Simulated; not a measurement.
System: BaS3 (P-42₁m, No. 113). Method: PBEsol (PAW).

Run with plane-wave cutoff 520 eV, 6×6×8 k mesh (along the axes of the cell as run), Fermi–Dirac smearing 0.01 eV, scalar-relativistic PAW data made under PBE.

Cell (relaxed at this level):

Space group P-42₁m (No. 113); a = b = 6.792 Å, c = 4.100 Å, α = β = γ = 90.00°

```json
[
 {"atom": "Ba", "site": "2a", "symmetry": "-4..", "x": "0.0000", "y": "0.0000", "z": "0.0000"},
 {"atom": "S", "site": "2c", "symmetry": "2.mm", "x": "0.0000", "y": "0.5000", "z": "0.2071"},
 {"atom": "S", "site": "4e", "symmetry": "..m", "x": "0.1821", "y": "0.3179", "z": "0.4827"}
]
```

Task: What does this level give for the bulk modulus, band gap and pressure derivative B′ of the bulk modulus?

Result: 
- bulk modulus = 40.7 GPa
- band gap = 1.34 eV
- pressure derivative B′ of the bulk modulus = 4.9

Note: the bulk modulus comes from volumes at which shape and atoms were relaxed.

Spin–orbit coupling is not included.

The computed numbers hold no vibrational or temperature effects.
